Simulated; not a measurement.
Take Cu3SbS4 (space group I-42m, No. 121; a = 5.3398 Å, c = 10.6351 Å) as the base. Axes: x, y, z lie along a, b, c of the conventional cell.

All numbers come from PBEsol, PAW, 420 eV (no spin-orbit coupling).

The change: an isotropic linear strain of +2.25 %, atoms relaxed at fixed cell.

Problem. Predict the stress tensor and what it implies for the stiffness.

Solution. Stress of the strained cell less that of the base (GPa, compression positive):
```
   -4.6     0.0     0.0
    0.0    -4.6     0.0
    0.0     0.0    -4.6
```

Then B = −ΔP/(ΔV/V₀) with ΔV/V₀ = 0.0690 gives secant stiffness values (nonlinear terms included at this strain): B (at held cell shape; the stress is almost isotropic, so freeing the shape would hardly change it) ≈ 67 GPa.

As a check, the harmonic strain energy −½ V₀ Δσ:ε is 19 meV/atom; the computed energy rise is 20 meV/atom.

Whether these cells are dynamically stable was not tested. The final runs are not spin-polarised.
